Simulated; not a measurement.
Worked calculations on one periodic cell of amorphous Si$_{24}$O$_{47}$: Si24O47, 71 atoms, volume 1014.2 Å³, made by a melt-quench on the CHGNet potential and relaxed with DFT. Method: PBE, scalar-relativistic without spin-orbit coupling (plane waves to 420 eV, PAW). Sampling: a 2×2×2 Γ-centred mesh; Fermi-Dirac width 0.02 eV; no spin polarisation. The cell is small and was quenched far faster than a real film, so it is one sample of the glass.

Task: What are its mass density and number density?

Result: Mass: 24 × 28.085 + 47 × 15.999 = 1426.0 u. With 1 u/Å³ = 1.66054 g/cm³ the density is 1426.0 × 1.66054 / 1014.2 = 2.33 g/cm³; the number density is 71 / 1014.2 = 0.0700 atoms/Å³.

Task: Count formal charges (Si +4, O -2). What does the count lead one to expect at the Fermi level, and what does the calculation give?

Result: 24 × (+4) + 47 × (-2) = +2. 2 electrons are left on cation states, in cation-cation bonds, defect levels or the conduction band. The calculation finds a gap of 1.62 eV between the highest filled and lowest empty level on this mesh. The cell has 0 cation-cation bonds.

Neighbours within Si-Si 2.60 Å, Si-O 1.96 Å, O-O 1.58 Å count as bonded. Two cations that share two anions don't count as bonded, nor two that share one unless they lie closer than Si-Si 2.38 Å. Counted neighbours: Si: 1 with 3, 23 with 4; O: 46 with 2, 1 with 3.

Task: Set the mean coordination against the 8 − N rule, and count mechanical constraints (r/2 for stretching, 2r − 3 for bending at each atom with r ≥ 2) against the 3 degrees of freedom.

Result: The rule gives (24 × 4 + 47 × 2)/71 = 2.68; the cell has 190/71 = 2.68. Summing the constraints over the counted atoms gives 262.0/71 = 3.69 per atom, so by this count the network is rigid and over-constrained. The count takes every angle as intact, which overstates rigidity where angles are soft (at bridging oxygen, at over-coordinated atoms).

The cell was scaled and its atoms relaxed again at each volume (the zone centre alone): 922.9 Å³, 4.57 GPa; 953.3 Å³, 3.18 GPa; 1014.2 Å³, -0.09 GPa.

Task: Estimate the bulk modulus over this range from B = −dP/d ln V.

Result: Between the ends: −(-0.09 − 4.57) / ln(1014.2/922.9) = 49 GPa, a mean over the range at 0 K with the atoms relaxed.
